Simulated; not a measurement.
A structure of Pt 3C slid on a slip plane off equilibrium:

```yaml
crystal:
  lattice:
    - [2.80865, 0.00000, 0.00000]
    - [-1.40432, 2.43236, 0.00000]
    - [0.84259, 0.00000, 20.63925]
  atoms:
    - { symbol: Pt, position: [0.99895, 0.00000, 0.00348] }
    - { symbol: Pt, position: [0.29906, 0.66667, 0.11425] }
    - { symbol: Pt, position: [0.59939, 0.33333, 0.22425] }
    - { symbol: Pt, position: [0.89970, 0.00000, 0.33432] }
    - { symbol: Pt, position: [0.20000, 0.66667, 0.44444] }
    - { symbol: Pt, position: [0.50030, 0.33333, 0.55456] }
    - { symbol: Pt, position: [0.80061, 0.00000, 0.66463] }
    - { symbol: Pt, position: [0.10094, 0.66667, 0.77464] }
    - { symbol: Pt, position: [0.40105, 0.33334, 0.88540] }
```

These are PBE (plane waves to 420 eV, PAW) values and carry that method's errors. Scalar-relativistic, without spin–orbit coupling. Its k-point mesh 27×27×5, Fermi–Dirac width 0.1 eV.

**Question.** What forces act on the atoms (eV/Å, in the order given)?

**Answer.** 
```
atom      Fx      Fy      Fz
----  ------  ------  ------
Pt1   -0.213  -0.165  -0.004
Pt2    0.044  -0.011   0.008
Pt3   -0.009  -0.001   0.001
Pt4   -0.009  -0.005   0.000
Pt5    0.000   0.000   0.000
Pt6    0.009   0.005   0.000
Pt7    0.009   0.001  -0.001
Pt8   -0.044   0.011  -0.008
Pt9    0.213   0.165   0.004
```
